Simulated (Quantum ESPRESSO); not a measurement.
**Sensitivity of a calculation on Al2Ru (Fddd, 6 atoms in the cell) to its settings**

```
CELL_PARAMETERS angstrom
      0.00000     3.98983     4.39152
      2.35248     0.00000     4.39152
      2.35248     3.98983     0.00000
ATOMIC_POSITIONS crystal
  Al 0.07906 0.42094 0.07906
  Al 0.42094 0.07906 0.42094
  Al 0.17094 0.82906 0.17094
  Al 0.82906 0.17094 0.82906
  Ru 0.75000 0.75000 0.75000
  Ru 0.50000 0.50000 0.50000
```

Base run A: LDA (PZ), GBRV 1.5 ultrasoft (LDA) pseudopotentials run with Quantum ESPRESSO 7.5, self-consistent single point.

Its settings: ecutwfc = 40 Ry; ecutrho = 320 Ry; occupations = smearing; smearing = gaussian; degauss = 0.0036749 Ry; potentials = {Al: al_lda_v1.uspp.F.UPF, Ru: ru_lda_v1.2.uspp.F.UPF}; K_POINTS = automatic 5 5 5 1 1 1; conv_thr = 1e-10 Ry; mixing_beta = 0.4.

The starting cell comes from a database of computed structures (which also holds hypothetical and non-ambient phases and stackings), without a prior relaxation at this level. In the base run, with a pressure of about -5 GPa the cell is away from its equilibrium volume at this level. The shifted mesh does not hold Γ, so a gap read on it misses any band edge there.

ΔF is the free energy per atom less that of run A. A dash stands where there is no value to compare (another energy zero or no entropy term, no result, no spin, no clean gap, or a mesh too coarse for one). Total energies depend on the potentials, the functional and any Hubbard or dispersion term, so they are compared only between runs that share all of them.

Run A gave: pressure (GPa) -4.67; largest force (eV/Å) 0.043; gap on the mesh (eV) 0.618; k-points 63.

Runs:
- B: ecutwfc: 40 Ry → 52 Ry; ecutrho: 320 Ry → 416 Ry
- C: pseudopotentials: {Al: al_lda_v1.uspp.F.UPF, Ru: ru_lda_v1.2.uspp.F.UPF} → {Al: al_pbesol_v1.uspp.F.UPF, Ru: ru_pbesol_v1.2.uspp.F.UPF}; vdw_corr: default → grimme-d3; dftd3_version: default → 3; dftd3_threebody: default → false [PBEsol-D3(0)]
- D: conv_thr: 1e-10 Ry → 7.3e-07 Ry
- E: pseudopotentials: {Al: al_lda_v1.uspp.F.UPF, Ru: ru_lda_v1.2.uspp.F.UPF} → {Al: al_pbesol_v1.uspp.F.UPF, Ru: ru_pbesol_v1.2.uspp.F.UPF}; K_POINTS: automatic 5 5 5 1 1 1 → automatic 3 3 3 1 1 1 [PBEsol]
- F: nbnd: default → 38
- G: tqr: default → true
- H: conv_thr: 1e-10 Ry → 1e-05 Ry
- I: occupations: smearing → tetrahedra; smearing: gaussian → default; degauss: 0.0036749 Ry → default

**Question.** What does run G change against A?

**Answer.** The free energy stays essentially unchanged (within 1 meV/atom), the pressure goes from -4.67 to -3.62 GPa, the largest force stays at 0.043 eV/Å and the gap on the mesh stays at 0.618 eV.

**Question.** What does run E change against A?

**Answer.** The pressure goes from -4.67 to -0.70 GPa, the largest force goes from 0.043 to 0.014 eV/Å and the gap on the mesh goes from 0.618 to 0.971 eV. Nearly all of this rise in the gap comes from the coarser mesh, which misses the band edges, and not from the functional: run C, also with PBEsol (D3 leaves the bands at a fixed structure as they are), gives 0.629 eV on the 5 5 5 mesh.

```tsv
run	ΔF (meV/atom)	pressure (GPa)	largest force (eV/Å)	gap on the mesh (eV)	k-points
A	0.00	-4.67	0.043	0.618	63
B	-0.68	-4.68	0.043	0.618	63
C	–	-4.99	0.022	0.629	63
D	0.00	-4.83	0.043	0.619	63
E	–	-0.70	0.014	0.971	14
F	0.00	-4.68	0.043	0.618	63
G	-0.02	-3.62	0.043	0.618	63
H	0.02	-3.99	0.045	0.614	63
I	0.00	-4.67	0.043	0.618	63
```
